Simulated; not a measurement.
# Short convergence ladders for a (111) slab of Li2Se (cut from a parent of space group no. 225; 9 atoms in the cell)

```xyz
9
Lattice="4.2214 0.0000 0.0000 2.1107 3.6559 0.0000 0.0000 0.0000 22.6170" Properties=species:S:1:pos:R:3 pbc="T T T"
Li     4.2214     2.4372     7.0000
Li     2.1107     1.2186     8.7234
Li     0.0000     0.0000    10.4468
Li     4.2214     2.4372    12.1702
Li     2.1107     1.2186    13.8936
Li     0.0000     0.0000    15.6170
Se     0.0000     0.0000     7.8617
Se     2.1107     1.2186    11.3085
Se     4.2214     2.4372    14.7553
```

Base method: LDA (PW92), default PAW files made with PBE (plane waves).

Base settings: basis.ecutwfc = 420 eV; kpoints.mp_grid.grid = 6 6 1; hamiltonian.xc = lda; hamiltonian.pseudopotentials = {kind: paw} (the program's default PAW files); scf.occupations.method = fermi_dirac; scf.occupations.width = 0.01 eV.

The count of work is k-points × plane waves × bands × iterations; it is no time. 

**The k-point mesh**

Only quantities that move along the ladder and can be compared are tabulated.

| kpoints.mp_grid.grid | free energy less the last step's (meV/atom) | largest difference of a force vector from the last step's (eV/Å) | gap on the mesh (eV) | count of work / last |
|---|---|---|---|---|
| 2 2 1 | 116.65 | 0.092 | 2.618 | 0.061 |
| 3 3 1 | 14.00 | 0.021 | 2.689 | 0.091 |
| 4 4 1 | 2.40 | 0.005 | 2.703 | 0.12 |
| 5 5 1 | 0.45 | 0.001 | 2.706 | 0.15 |
| 6 6 1 | 0.09 | 0.000 | 2.707 | 0.21 |
| 7 7 1 | 0.02 | 0.000 | 2.707 | 0.24 |
| 8 8 1 | 0.01 | 0.000 | 2.708 | 0.30 |
| 9 9 1 | 0.00 | 0.000 | 2.708 | 0.36 |
| 11 11 1 | 0.00 | 0.000 | 2.708 | 0.48 |
| 12 12 1 | 0.00 | 0.000 | 2.708 | 0.58 |
| 14 14 1 | 0.00 | 0.000 | 2.708 | 0.73 |
| 17 17 1 | 0.00 | 0.000 | 2.708 | 1.0 |

Coarsest kpoints.mp_grid.grid that holds the forces within 0.01 eV/Å of the last step, with all finer ones: 4 4 1, at 0.12 of the last step's count of work; the step before is off by 0.021 eV/Å.

Coarsest kpoints.mp_grid.grid that holds the free energy within 0.5 meV/atom of the last step, with all finer ones: 5 5 1, at 0.15 of the last step's count of work; the step before is off by 2.4 meV/atom.

**The depth of the slab**

On a (111) slab of Li2Se (cut from a parent of space group no. 225; 3 atoms in the cell), and deeper slabs.

The mesh stays at the base's, so the ladder's end is converged at best in this setting alone.

Only quantities that move along the ladder and can be compared are tabulated.

```tsv
atoms	gap on the mesh (eV)	count of work / last
3	2.626	0.045
6	2.671	0.12
9	2.707	0.21
12	2.731	0.33
15	2.744	0.46
18	2.751	0.62
21	2.754	0.80
24	2.755	1.0
```

Smallest size that holds the gap on the mesh within 0.02 eV of the last step, with all finer ones: 15; the step before is off by 0.024 eV.

On the base run: the starting cell has typed, rounded lattice constants, without a prior relaxation at this level. The slab is cut from that crystal, and its faces are unrelaxed. Its lattice was rescaled by up to half a per cent. Spin polarisation is off, though cut faces can carry moments; a gap of a slab can lie between surface states.

Keys are those of the program.
